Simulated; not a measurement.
```xyz
2
Lattice="0.0433 2.7239 2.6222 2.7239 0.0433 2.6222 2.7671 2.7671 0.0000" Properties=species:S:1:pos:R:3 pbc="T T T"
Zn     0.0000     0.0000     0.0150
S      1.3836     1.3836     1.2961
```

Computed with r2SCAN with spin-orbit coupling, rigid bands (plane waves, PAW). Condition of this run: uniaxial stress along [110] of -3 GPa (compression positive) (the target of the relaxation). Cell: cell and atoms relaxed with PBEsol, then loaded as said.

Problem. Predict the hole conductivity mass (n e² τ/σ) at 300 K along the cubic axes x, y and z.

Solution. 0.78 (x), 0.78 (y), 0.72 (z) mₑ. x and y aren't principal axes under this load: the conductivity tensor has an xy part, which makes holes heavier along [110] and lighter along [1-10].

Problem. What conductivity effective mass, averaged over directions, do dilute electrons have at 300 K?

Solution. 0.21 mₑ.

Problem. And the band gap?

Solution. 2.62 eV at this level; semilocal functionals usually fall short of the measured gap.

Rigid bands, one relaxation time for all states, no polarons. Geometry: cell and atoms relaxed with PBEsol.

This is zinc blende ZnS (space group No. 216 when unloaded), whose symmetry the load lowers to Imm2; it is not a separate phase.
